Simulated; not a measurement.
```
CELL_PARAMETERS angstrom
      7.36848     0.04351     0.01824
     -3.64656     6.31603     0.00000
      0.02977     0.01719    11.77555
ATOMIC_POSITIONS crystal
  Zn 0.15355 0.35177 0.98566
  Zn 0.17554 0.35759 0.51949
  Zn 0.15355 0.80179 0.98566
  Zn 0.17554 0.81795 0.51949
  Zn 0.69282 0.34641 0.97136
  Zn 0.67224 0.33612 0.50576
  Zn 0.75408 0.87704 0.98278
  Zn 0.63250 0.81625 0.50810
  Zn 0.33950 0.16975 0.24688
  Zn 0.30043 0.15022 0.73328
  Zn 0.32737 0.66369 0.28178
  Zn 0.29197 0.64599 0.75587
  Zn 0.83504 0.16395 0.24636
  Zn 0.86873 0.18186 0.75799
  Zn 0.83504 0.67109 0.24636
  Zn 0.86873 0.68687 0.75799
  S  0.17390 0.34558 0.18500
  O  0.16225 0.33362 0.69059
  S  0.17390 0.82833 0.18500
  O  0.16225 0.82863 0.69059
  S  0.67335 0.33668 0.17131
  S  0.67308 0.33654 0.70206
  S  0.65431 0.82715 0.17487
  S  0.65257 0.82629 0.70622
  S  0.33146 0.16573 0.44808
  S  0.32197 0.16098 0.92926
  O  0.32881 0.66441 0.45540
  O  0.24797 0.62399 0.91741
  S  0.83793 0.16261 0.44273
  O  0.84584 0.17051 0.93097
  S  0.83793 0.67532 0.44273
  O  0.84584 0.67532 0.93097
```

The mixing enthalpy is taken against the end members in the wurtzite type (which need not be the stable form of ZnS), relaxed in the same cell and mesh.

These are PBE (plane waves to 420 eV, PAW) values and carry that method's errors. Spin–orbit coupling is left out; PBE gaps are too small against experiment. Its k-point mesh 4×4×2, Fermi–Dirac width 0.01 eV.

Question: Give the composition and order of this alloy cell, and its volume, bond lengths, mixing enthalpy and gap.

Answer: A 32-atom cell of Zn(O,S) started in the wurtzite structure, site fractions O 0.375, S 0.625, short-range order +0.02 among the nearest mixed sites (0 is random, a negative value favours unlike neighbours), space group Cm at the end.
- volume per atom = 17.18 Å³
- S–Zn bonds = 2.334 Å on average, from 2.272 to 2.437 (40)
- O–Zn bonds = 2.049 Å on average, from 1.921 to 2.138 (23; one bond of the starting wurtzite network opened on relaxation, which leaves one O with three Zn neighbours)
- mixing enthalpy per site of the mixed sublattice = 178 meV
- departure of the mean lattice parameter from Vegard's line = +0.5 %
- PBE gap over the mesh and listed points off it = 0.79 eV
- gap bowing from this cell (PBE) = 3.4 eV
